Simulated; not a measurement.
The parent structure is KNbO3 in the cubic perovskite structure (space group Pm-3m, No. 221; a = 4.026 Å). Axes: x, y, z lie along the cube axes.

(Cell as relaxed with PBE.)

Levels (PAW): PBE (420 eV, no spin-orbit coupling); PBEsol (420 eV, spin-orbit coupling left out).

Each level relaxes its own structure.

```
base                      PBE    PBEsol
-------------------  --------  --------
volume per atom      13.06 Å³  12.67 Å³
lattice parameter a   4.026 Å   3.986 Å
band gap              1.53 eV   1.53 eV
```

It is then changed as follows: the cell is compressed by 3.62 % along x with no lateral relaxation, atoms relaxed at fixed cell.

| quantity | PBE | PBEsol |
|---|---|---|
| shortest interatomic distance | 1.940 Å | 1.921 Å |
| stress (xx, yy, zz, yz, xz, xy; compression positive) | (16.76, 2.92, 2.92, 0.00, 0.00, 0.00) GPa | (18.38, 3.04, 3.04, 0.00, 0.00, 0.00) GPa |

PBE's shortest interatomic distance lies 0.019 Å above PBEsol's (1.0 %). Neither level is exact; PBEsol is the comparison here, not a measurement.

The cells carry an imposed strain or load. Stability against distortions was not tested. Many cubic perovskites are stable only at high temperature; tilts and polar distortions were not tested. This is not the structure that KNbO3 has at room temperature and ambient pressure.
